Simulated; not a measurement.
Consider GaSb in the zinc blende structure (space group F-43m, No. 216; a = 6.132 Å). Axes: x, y, z lie along the cube axes.

Structures relaxed with the program, r2SCAN, PAW, cutoff 500 eV, no spin-orbit coupling.

Base:

Simulated powder pattern, Mo Kα, λ = 0.71073 Å (kinematic, ideal powder, no thermal factors, no anomalous dispersion; the 8 strongest lines at most, above 2 %, up to 2θ = 40°):

| 2θ (°) | I/Imax (%) | hkl |
|---|---|---|
| 11.52 | 100 | (111) |
| 18.87 | 80 | (220) |
| 22.16 | 54 | (311) |
| 26.81 | 15 | (400) |
| 29.26 | 23 | (331) |
| 32.99 | 30 | (422) |
| 35.05 | 17 | (511) |
| 38.27 | 8.9 | (440) |

Modification: compressive biaxial strain of 0.42 % in the plane normal to [111], as in epitaxy on a mismatched substrate; the out-of-plane cell vector and the atoms relax.

After the change:

Simulated powder pattern, Mo Kα, λ = 0.71073 Å (kinematic, ideal powder, no thermal factors, no anomalous dispersion; the 8 strongest lines at most, above 2 %, up to 2θ = 40°):

```tsv
2θ (°)	I/Imax (%)	hkl
11.50	33	(111)
11.56	100	(1 -1 1)
18.87	54	(220)
18.95	53	(2 -2 0)
22.15	18	(311)
22.22	36	(3 1 -1)
26.87	19	(400)
33.08	20	(4 2 -2)
```

The indices refer to the base's conventional cell; one index is shown for lines that coincide. The space group is now R3m (No. 160).

Whether these cells are dynamically stable was not tested.
